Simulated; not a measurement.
Surface: alpha-Al2O3(0001), fully hydroxylated, (sqrt3 x sqrt3)R30 cell, 3 oxygen layers, lowest OH layer fixed; cell 8.3 x 8.3 Å at 120°; about 4 Å thick over the host's atoms, 18 atoms held. Calculation: PBE-D3(BJ) (plane waves to 420 eV, PAW). Sampling: 1x1x1 k points. The slab states were run without spin polarisation. A thicker slab, a larger cell or a denser mesh can move such energies by a tenth of an eV or more. Energies are static: no zero-point or thermal part. Each state was relaxed from one prepared geometry.

One BDMAS a cell is brought to alpha-Al2O3(0001). Relaxed result near the molecule:

```
atom     x (Å)   y (Å)   z (Å)
------  ------  ------  ------
O(1)    -1.691   2.823   6.202
O(3)    -3.913   4.160   6.148
O(4)    -6.332   0.016   6.149
O(7)    -4.013   1.294   6.183
O(8)    -6.544   2.786   6.258
H(48)   -6.153   4.843   7.013
H(51)   -3.597   4.338   7.043
H(52)   -5.943   0.180   7.024
H(53)   -1.291   0.501   7.057
H(54)   -8.622   0.635   6.968
H(55)   -4.462   2.159   6.218
H(56)   -7.177   2.845   6.989
Si(a0)  -5.091   1.769   9.328
N(a1)   -3.710   1.651  10.367
C(a2)   -2.400   2.056   9.891
H(a3)   -1.824   1.207   9.470
H(a4)   -2.498   2.804   9.093
H(a5)   -1.800   2.487  10.710
C(a6)   -3.663   0.627  11.395
H(a7)   -3.102   0.982  12.276
H(a8)   -4.684   0.376  11.720
H(a9)   -3.175  -0.305  11.043
N(a10)  -6.560   1.976  10.209
C(a11)  -7.728   1.138  10.031
H(a12)  -8.567   1.681   9.552
H(a13)  -7.481   0.273   9.400
H(a14)  -8.100   0.756  10.999
C(a15)  -6.770   3.116  11.082
H(a16)  -7.564   3.786  10.702
H(a17)  -7.069   2.795  12.096
H(a18)  -5.844   3.698  11.175
H(a19)  -5.377   0.512   8.569
H(a20)  -4.752   2.936   8.464
```

**Question.** What is the energy change on arrival against the free BDMAS and the slab before, and how much of it is dispersion?

**Answer.** -0.61 eV (negative: bound); the D3 term gives -0.62 eV of it. Its closest contacts to the rest of the cell: H(a19)...H(52) 1.68 Å, H(a20)...H(51) 2.31 Å, H(a20)...H(55) 2.39 Å. The molecule stays intact and forms no bond to the surface.

Here BDMAS is SiH2(NMe2)2.
